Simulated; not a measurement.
# Step by step: formation energy of the neutral V_Sn in BaSnO3 (cubic perovskite, Pm-3m)

We look at the formation energy of the neutral V_Sn in BaSnO3 (cubic perovskite, Pm-3m). Reaction: 8 BaSnO3 (cubic perovskite) → cell A + Sn (white tin).

A: a supercell of 40 sites of BaSnO3 (cubic perovskite, Pm-3m) with one empty Sn site amid 6 O; partly filled levels (a metallic host or states in the gap) with PBE; spin state with PBE: parallel moments, net moment 3.3 μB a cell.

Method: PAW, neutral cells at 0 K with nuclei at rest, on structures from PBE. The program runs with its default PAW set. Other levels take these structures. The lattices are those relaxed with PBE, so at other levels the solids can be strained, which adds to the spread. Larger cells are relaxed from a start prepared with the learned potential CHGNet, on a coarser mesh till forces fall under 0.03 eV/Å, which some starts already meet. A dispersion term (D3(BJ), or D4 for r2SCAN) was computed beside these levels and is taken off wherever the name lacks it. Spin-orbit coupling is left out. Spin states are those reached from the starting moments, not proven ground states. Mesh and cell size may move defect energies by 0.1 eV or more. The value holds for the reservoirs listed; other chemical potentials shift it. The ideal host is held by its symmetry.

Total energies of the cells in eV, at zero smearing width. They compare only within one column; the weights balance every element.

```
cell                       atoms  weight            PBE            LDA
-------------------------  -----  ------  -------------  -------------
A: BaSnO3:V_Sn                39      +1  -103401.88202  -100740.25180
Sn (white tin)                 2    +1/2   -12048.34329   -11759.00644
BaSnO3 (cubic perovskite)     40      −1  -109435.87540  -106630.65740
```

PBE: (-103401.88202) + 1/2 × (-12048.34329) − (-109435.87540) = 9.822 eV.

LDA: (-100740.25180) + 1/2 × (-11759.00644) − (-106630.65740) = 10.902 eV.
